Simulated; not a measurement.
A structure of (SnTe)18/(NaI)2 rock salt (001) superlattice on SnTe off equilibrium:

```xyz
40
Lattice="4.5326 0.0000 0.0000 0.0000 4.5326 0.0000 0.0000 0.0000 64.3040" Properties=species:S:1:pos:R:3 pbc="T T T"
Sn     0.0000     0.0000     0.0000
Te     2.2663     2.2663     0.0000
Sn     2.2663     2.2663     3.2050
Te     0.0000     0.0000     3.2050
Sn     0.0000     0.0000     6.4100
Te     2.2663     2.2663     6.4100
Sn     2.2663     2.2663     9.6150
Te     0.0000     0.0000     9.6150
Sn     0.0000     0.0000    12.8200
Te     2.2663     2.2663    12.8200
Sn     2.2663     2.2663    16.0250
Te     0.0000     0.0000    16.0250
Sn     0.0000     0.0000    19.2300
Te     2.2663     2.2663    19.2300
Sn     2.2663     2.2663    22.4350
Te     0.0000     0.0000    22.4350
Sn     0.0000     0.0000    25.6400
Te     2.2663     2.2663    25.6400
Sn     2.2663     2.2663    28.8450
Te     0.0000     0.0000    28.8450
Sn     0.0000     0.0000    32.0500
Te     2.2663     2.2663    32.0500
Sn     2.2663     2.2663    35.2550
Te     0.0000     0.0000    35.2550
Sn     0.0000     0.0000    38.4600
Te     2.2663     2.2663    38.4600
Sn     2.2663     2.2663    41.6650
Te     0.0000     0.0000    41.6650
Sn     0.0000     0.0000    44.8700
Te     2.2663     2.2663    44.8700
Sn     2.2663     2.2663    48.0750
Te     0.0000     0.0000    48.0750
Sn     0.0000     0.0000    51.2800
Te     2.2663     2.2663    51.2800
Sn     2.2663     2.2663    54.4850
Te     0.0000     0.0000    54.4850
Na     0.0000     0.0000    57.7410
I      2.2663     2.2663    57.7410
Na     2.2663     2.2663    61.0480
I      0.0000     0.0000    61.0480
```

All values below come from PBE (plane waves to 420 eV, PAW). Scalar-relativistic, without spin–orbit coupling. Its k-point mesh 7×7×1, Fermi–Dirac width 0.01 eV.

**Question.** What forces act on the atoms (eV/Å, in the order given), and what is the pressure?

**Answer.** 
```tsv
atom	Fx	Fy	Fz
Sn1	0.000	0.000	0.494
Te2	0.000	0.000	-0.016
Sn3	0.000	0.000	-0.088
Te4	0.000	0.000	-0.158
Sn5	0.000	0.000	0.048
Te6	0.000	0.000	0.012
Sn7	0.000	0.000	0.002
Te8	0.000	0.000	-0.011
Sn9	0.000	0.000	0.007
Te10	0.000	0.000	-0.004
Sn11	0.000	0.000	0.001
Te12	0.000	0.000	-0.003
Sn13	0.000	0.000	0.003
Te14	0.000	0.000	0.000
Sn15	0.000	0.000	-0.001
Te16	0.000	0.000	-0.002
Sn17	0.000	0.000	0.001
Te18	0.000	0.000	0.001
Sn19	0.000	0.000	-0.001
Te20	0.000	0.000	-0.001
Sn21	0.000	0.000	0.001
Te22	0.000	0.000	0.002
Sn23	0.000	0.000	-0.003
Te24	0.000	0.000	0.000
Sn25	0.000	0.000	-0.001
Te26	0.000	0.000	0.003
Sn27	0.000	0.000	-0.007
Te28	0.000	0.000	0.004
Sn29	0.000	0.000	-0.002
Te30	0.000	0.000	0.011
Sn31	0.000	0.000	-0.048
Te32	0.000	0.000	-0.012
Sn33	0.000	0.000	0.088
Te34	0.000	0.000	0.158
Sn35	0.000	0.000	-0.494
Te36	0.000	0.000	0.016
Na37	0.000	0.000	-0.045
I38	0.000	0.000	0.304
Na39	0.000	0.000	0.045
I40	0.000	0.000	-0.304
```

Pressure: 0.07 GPa.
